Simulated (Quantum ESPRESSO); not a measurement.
## A self-consistent single point of Ba2Ge (Pnma, 12 atoms in the cell) with Quantum ESPRESSO

Computed with PBEsol, PSlibrary PAW (PBE) pseudopotentials (plane waves; Quantum ESPRESSO).

Input as run:

```fortran
&control
   calculation = 'scf'
   prefix = 'Ba2Ge'
   outdir = './tmp'
   pseudo_dir = './'
   tprnfor = .true.
   tstress = .true.
/
&system
   ibrav = 0
   nat = 12
   ntyp = 2
   ecutwfc = 45
   ecutrho = 270
   occupations = 'smearing'
   smearing = 'marzari-vanderbilt'
   degauss = 0.0036749
   input_dft = 'pbesol'
/
&electrons
   conv_thr = 1.0d-9
   mixing_beta = 0.5
/
ATOMIC_SPECIES
Ba   137.3270  Ba.pbe-spn-kjpaw_psl.1.0.0.UPF
Ge    72.6300  Ge.pbe-n-kjpaw_psl.1.0.0.UPF
CELL_PARAMETERS bohr
  15.8526082136     0.0000000000     0.0000000000
   0.0000000000    10.1107623113     0.0000000000
   0.0000000000     0.0000000000    18.8717461641
ATOMIC_POSITIONS crystal
Ba    0.8539000000    0.7500000000    0.4165400000
Ba    0.1461000000    0.2500000000    0.5834600000
Ba    0.6461000000    0.2500000000    0.9165400000
Ba    0.3539000000    0.7500000000    0.0834600000
Ba    0.5199900000    0.2500000000    0.3288500000
Ba    0.4800100000    0.7500000000    0.6711500000
Ba    0.9800100000    0.7500000000    0.8288500000
Ba    0.0199900000    0.2500000000    0.1711500000
Ge    0.2492500000    0.2500000000    0.9001900000
Ge    0.7507500000    0.7500000000    0.0998100000
Ge    0.2507500000    0.7500000000    0.4001900000
Ge    0.7492500000    0.2500000000    0.5998100000
K_POINTS automatic
3 5 2  0 0 0
```

The program printed (abridged):

```
     file Ba.pbe-spn-kjpaw_psl.1.0.0.UPF: wavefunction(s)  5S 6S renormalized

     Message from routine setup:
     using ibrav=0 with symmetry is DISCOURAGED, use correct ibrav instead
     G-vector sticks info
     --------------------
     sticks:   dense  smooth     PW     G-vecs:    dense   smooth      PW
     Sum        3447    2293    633               226657   123353   17759

     bravais-lattice index     =            0
     lattice parameter (alat)  =      15.8526  a.u.
     unit-cell volume          =    3024.8003 (a.u.)^3
     number of atoms/cell      =           12
     number of atomic types    =            2
     number of electrons       =        96.00
     number of Kohn-Sham states=           58
     kinetic-energy cutoff     =      45.0000  Ry
     charge density cutoff     =     270.0000  Ry
     scf convergence threshold =      1.0E-09
     mixing beta               =       0.5000
     number of iterations used =            8  plain     mixing
     Exchange-correlation= PBESOL
                           (   1   4  10   8   0   0   0)

     crystal axes: (cart. coord. in units of alat)
               a(1) = (   1.000000   0.000000   0.000000 )
               a(2) = (   0.000000   0.637798   0.000000 )
               a(3) = (   0.000000   0.000000   1.190451 )

     reciprocal axes: (cart. coord. in units 2 pi/alat)
               b(1) = (  1.000000  0.000000  0.000000 )
               b(2) = (  0.000000  1.567894  0.000000 )
               b(3) = (  0.000000  0.000000  0.840018 )

     ./Ba.pbe-spn-kjpaw_psl.1.0.0.UPF
     Pseudo is Projector augmented-wave + core cor, Zval = 10.0
     Shape of augmentation charge: PSQ
     Using radial grid of 1251 points,  7 beta functions with:
     Q(r) pseudized with 0 coefficients

     ./Ge.pbe-n-kjpaw_psl.1.0.0.UPF
     Pseudo is Projector augmented-wave + core cor, Zval =  4.0
     Shape of augmentation charge: PSQ
   [... lines left out ...]
                       cart. coord. in units 2pi/alat
        k(    1) = (   0.0000000   0.0000000   0.0000000), wk =   0.0666667
        k(    2) = (   0.0000000   0.0000000  -0.4200090), wk =   0.0666667
        k(    3) = (   0.0000000   0.3135789   0.0000000), wk =   0.1333333
        k(    4) = (   0.0000000   0.3135789  -0.4200090), wk =   0.1333333
        k(    5) = (   0.0000000   0.6271578   0.0000000), wk =   0.1333333
        k(    6) = (   0.0000000   0.6271578  -0.4200090), wk =   0.1333333
        k(    7) = (   0.3333333   0.0000000   0.0000000), wk =   0.1333333
        k(    8) = (   0.3333333   0.0000000  -0.4200090), wk =   0.1333333
        k(    9) = (   0.3333333   0.3135789   0.0000000), wk =   0.2666667
        k(   10) = (   0.3333333   0.3135789  -0.4200090), wk =   0.2666667
        k(   11) = (   0.3333333   0.6271578   0.0000000), wk =   0.2666667
        k(   12) = (   0.3333333   0.6271578  -0.4200090), wk =   0.2666667

     Dense  grid:   226657 G-vectors     FFT dimensions: (  90,  54, 100)

     Smooth grid:   123353 G-vectors     FFT dimensions: (  72,  48,  90)

     Initial potential from superposition of free atoms

     starting charge      95.8639, renormalised to      96.0000
     Self-consistent Calculation

     iteration #  1     ecut=    45.00 Ry     beta= 0.50
     Davidson diagonalization with overlap
     ethr =  1.00E-02,  avg # of iterations =  6.7

     negative rho (up, down):  2.743E-02 0.000E+00

     total energy              =   -4082.89738411 Ry
     estimated scf accuracy    <       1.10913693 Ry

     iteration #  2     ecut=    45.00 Ry     beta= 0.50
     Davidson diagonalization with overlap
     ethr =  1.16E-03,  avg # of iterations =  5.5

     negative rho (up, down):  5.760E-02 0.000E+00

     total energy              =   -4083.22257142 Ry
     estimated scf accuracy    <       0.41387388 Ry

     iteration #  3     ecut=    45.00 Ry     beta= 0.50
     Davidson diagonalization with overlap
     ethr =  4.31E-04,  avg # of iterations =  4.7

     negative rho (up, down):  7.067E-02 0.000E+00

     WARNING: integrated charge=    96.00020748, expected=    96.00000000

     total energy              =   -4083.29606373 Ry
     estimated scf accuracy    <       0.01211191 Ry

   [... 25 blocks of this kind left out ...]

     iteration # 29     ecut=    45.00 Ry     beta= 0.50
     Davidson diagonalization with overlap
     ethr =  1.16E-11,  avg # of iterations =  1.0
     Minimization algorithm failed to find Fermi energy: reverting to bisection
     Possible cause: smearing is larger than the electronic band-gap.

     total energy              =   -4083.30301528 Ry
     estimated scf accuracy    <          5.9E-09 Ry

     iteration # 30     ecut=    45.00 Ry     beta= 0.50
     Davidson diagonalization with overlap
     ethr =  6.17E-12,  avg # of iterations =  2.0
     Minimization algorithm failed to find Fermi energy: reverting to bisection
     Possible cause: smearing is larger than the electronic band-gap.
     End of self-consistent calculation

          k = 0.0000 0.0000 0.0000 ( 15413 PWs)   bands (ev):

   -20.5067 -20.4722 -20.4720 -20.4525 -20.1711 -20.1511 -20.1152 -20.1097
    -6.0182  -5.9921  -5.9919  -5.9807  -5.9572  -5.8611  -5.8317  -5.7834
    -5.7094  -5.6440  -5.6086  -5.6032  -5.5815  -5.5693  -5.5249  -5.3117
    -5.3001  -5.2843  -5.2771  -5.2762  -5.2496  -5.1917  -5.1776  -5.1432
     0.4644   0.9824   0.9824   1.0400   6.0673   6.1431   6.4947   6.6818
     6.6967   6.7231   6.7529   6.7955   6.8687   7.3192   7.5479   7.6816
     7.8331   8.3769   8.3896   8.6150   8.6155   9.0163   9.0418   9.3542
     9.3919   9.6059

          k = 0.0000 0.0000-0.4200 ( 15396 PWs)   bands (ev):

   -20.4932 -20.4932 -20.4588 -20.4588 -20.1611 -20.1611 -20.1121 -20.1121
    -6.0477  -6.0477  -5.9689  -5.9689  -5.9127  -5.9127  -5.7493  -5.7493
    -5.6760  -5.6760  -5.6595  -5.6595  -5.4972  -5.4972  -5.4444  -5.4444
    -5.3553  -5.3553  -5.2535  -5.2535  -5.1922  -5.1922  -5.1836  -5.1836
     0.7340   0.7340   1.0141   1.0141   6.0868   6.0868   6.4986   6.4986
     6.6327   6.6327   6.6949   6.6949   7.4267   7.4267   7.4498   7.4498
     8.3176   8.3176   8.5975   8.5975   8.6178   8.6178   9.0648   9.0648
     9.3672   9.3672

   [... 10 blocks of this kind left out ...]

     the Fermi energy is     7.7221 ev

!    total energy              =   -4083.30301528 Ry
     estimated scf accuracy    <          6.1E-11 Ry
     smearing contrib. (-TS)   =       0.00009708 Ry
     internal energy E=F+TS    =   -4083.30311237 Ry

     The total energy is F=E-TS. E is the sum of the following terms:
     one-electron contribution =     -27.28904970 Ry
     hartree contribution      =      55.77565982 Ry
     xc contribution           =    -187.04752072 Ry
     ewald contribution        =    -375.45018215 Ry
     one-center paw contrib.   =   -3549.29201961 Ry

     convergence has been achieved in  30 iterations

     Forces acting on atoms (cartesian axes, Ry/au):

     atom    1 type  1   force =     0.00056887    0.00000000   -0.00146590
     atom    2 type  1   force =    -0.00056887   -0.00000000    0.00146590
     atom    3 type  1   force =    -0.00056887   -0.00000000   -0.00146590
     atom    4 type  1   force =     0.00056887    0.00000000    0.00146590
     atom    5 type  1   force =     0.00031931    0.00000000   -0.00237953
     atom    6 type  1   force =    -0.00031931    0.00000000    0.00237953
     atom    7 type  1   force =    -0.00031931    0.00000000   -0.00237953
     atom    8 type  1   force =     0.00031931    0.00000000    0.00237953
     atom    9 type  2   force =     0.00058099    0.00000000   -0.00247324
     atom   10 type  2   force =    -0.00058099    0.00000000    0.00247324
     atom   11 type  2   force =    -0.00058099    0.00000000   -0.00247324
     atom   12 type  2   force =     0.00058099   -0.00000000    0.00247324

     Total force =     0.007666     Total SCF correction =     0.000004

          total   stress  (Ry/bohr**3)                   (kbar)     P=       -0.28
  -0.00001004   0.00000000   0.00000000           -1.48        0.00        0.00
   0.00000000  -0.00000330   0.00000000            0.00       -0.49        0.00
   0.00000000   0.00000000   0.00000757            0.00        0.00        1.11

   JOB DONE.
```

The run converged in 30 iterations.

The starting cell comes from a database of computed structures (which also holds hypothetical and non-ambient phases and stackings), without a prior relaxation at this level. Its lattice was rescaled by a random factor within 2.5 % of one.

Cost on one core of a shared machine: roughly 9 min.
